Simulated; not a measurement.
SiS2 (I-42d, No. 122, 6 atoms in the cell; start mp-7583; a measured phase of this formula has another space group) was calculated with r²SCAN0 (plane waves, PAW).

Numerical settings: plane-wave cutoff 520 eV, 6×6×6 k mesh, Fermi–Dirac smearing 0.01 eV, scalar-relativistic PAW data made under PBE.

Cell (relaxed with PBEsol):

```
S2Si
1.0
   -2.75133     2.75133     4.30196
    2.75133    -2.75133     4.30196
    2.75133     2.75133    -4.30196
Si S
2 4
Direct
  0.75000   0.25000   0.50000
  0.00000   0.00000   0.00000
  0.10015   0.12500   0.47515
  0.87500   0.35015   0.97515
  0.64985   0.62500   0.52485
  0.37500   0.89985   0.02485
```

Q: What does this level give for the band gap and smallest direct gap on the k points sampled?

A: 
band gap: 4.95 eV (on the SCF k mesh) (indirect)
smallest direct gap on the k points sampled: 5.03 eV

Note: cell and atoms aren't relaxed at this level (largest force component 0.37 eV/Å, pressure -1.1 GPa).

Computing time: about 5 core-minutes (a rough figure).

A start named mp-… is a Materials Project structure, which need not be a measured phase.
